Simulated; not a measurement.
## A short convergence ladder for Rb2O2 (Immm, 4 atoms in the cell)

```xyz
4
Lattice="-2.0997 2.9974 3.5489 2.0997 -2.9974 3.5489 2.0997 2.9974 -3.5489" Properties=species:S:1:pos:R:3 pbc="T T T"
Rb     0.0000     0.0000     1.8189
Rb     0.0000     0.0000     5.2789
O      0.0000     3.7580     0.0000
O      0.0000     2.2367     0.0000
```

Base method: LDA (PW92), default PAW files made with PBE (plane waves).

Base settings: basis.ecutwfc = 30.9 Ry; kpoints.mp_grid.grid = 7 7 7; hamiltonian.xc = lda; hamiltonian.pseudopotentials = {kind: paw} (the program's default PAW files); scf.occupations.method = fermi_dirac; scf.occupations.width = 0.0007 Ry.

Core times come from one kind of shared machine, to one figure; runs under 30 s give none.

**Zone-centre phonons against the cutoff**

In this ladder: scf.occupations.method = fixed; scf.occupations.width = default; phonons.method = dfpt; phonons.dielectric = true; phonons.rigid_motions = translations.

The mesh stays at the base's, so the ladder's end is converged at best in this setting alone.

Frequencies are those of the unrelaxed cell, without the LO-TO term of polar crystals.

Only quantities that move along the ladder and can be compared are tabulated.

```tsv
basis.ecutwfc	highest zone-centre frequency (cm⁻¹)	lowest optical frequency (cm⁻¹)	core time / last (rough)
15.4 Ry	908.1	38.0	1
21.7 Ry	833.7	77.5	1
26.1 Ry	762.1	80.7	0.9
30.9 Ry	753.9	80.7	1
```

Coarsest basis.ecutwfc that holds the lowest optical frequency within 1 cm⁻¹ of the last step, with all finer ones: 26.1 Ry; the step before is off by 3.3 cm⁻¹.

Coarsest basis.ecutwfc that holds the highest zone-centre frequency within 10 cm⁻¹: not settled: the last two steps still differ by 8.2 cm⁻¹, over half the tolerance, so the ladder does not show it.

On the base run: the starting cell comes from a database of computed structures (which also holds hypothetical and non-ambient phases and stackings), without a prior relaxation at this level. Its lattice was rescaled by up to half a per cent. In the base run, with a pressure of about -4 GPa the cell is away from its equilibrium volume at this level.

Keys are those of the program.
